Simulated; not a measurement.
Y, response to strain

Start from Y in the hcp (Mg type) structure (space group P6_3/mmc, No. 194; relaxed with 0.1 eV smearing).

```
Y
1.0
    3.65235     0.00000     0.00000
   -1.82617     3.16303     0.00000
    0.00000     0.00000     5.70294
Y
2
Cartesian
  1.82617   1.05434   4.27720
  0.00000   2.10868   1.42573
```

Cartesian axes are those of the cell as printed.

Strains are applied to the cell and any free atomic positions relax.

All numbers come from PBE (PAW, no spin-orbit coupling).

Notes on the quantities. pressure: mean of the normal stresses, compression positive; energy relative to the base: free energy F. In the strained rows, a dash for the internal displacement marks a small value that is not listed, not zero.

```csv
change,largest internal atomic displacement,pressure,volume per atom,energy relative to the base
base,–,0.0 GPa,32.94 Å³,0 meV/atom
uniaxial strain ε_xx = −3.00 %,0.019 Å,1.3 GPa,31.95 Å³,+7.2 meV/atom
uniaxial strain ε_xx = −2.50 %,0.016 Å,1.1 GPa,32.12 Å³,+5.0 meV/atom
uniaxial strain ε_xx = −2.00 %,0.014 Å,0.8 GPa,32.28 Å³,+3.2 meV/atom
uniaxial strain ε_xx = −1.00 %,–,0.4 GPa,32.61 Å³,+0.8 meV/atom
uniaxial strain ε_xx = +1.00 %,–,-0.4 GPa,33.27 Å³,+0.7 meV/atom
uniaxial strain ε_xx = +1.50 %,___,___,33.44 Å³,___
uniaxial strain ε_xx = +2.00 %,0.014 Å,-0.8 GPa,33.60 Å³,+3.0 meV/atom
uniaxial strain ε_xx = +2.50 %,0.015 Å,-1.0 GPa,33.77 Å³,+4.6 meV/atom
uniaxial strain ε_xx = +3.00 %,0.019 Å,-1.1 GPa,33.93 Å³,+6.5 meV/atom
```

Problem. Fill in the withheld entries from the trend.

Solution. 
- uniaxial strain ε_xx = +1.50 %, largest internal atomic displacement: 0.011 Å
- uniaxial strain ε_xx = +1.50 %, pressure: -0.6 GPa
- uniaxial strain ε_xx = +1.50 %, energy relative to the base: +1.7 meV/atom

Whether these cells are dynamically stable was not tested. All final runs are without spin polarisation.
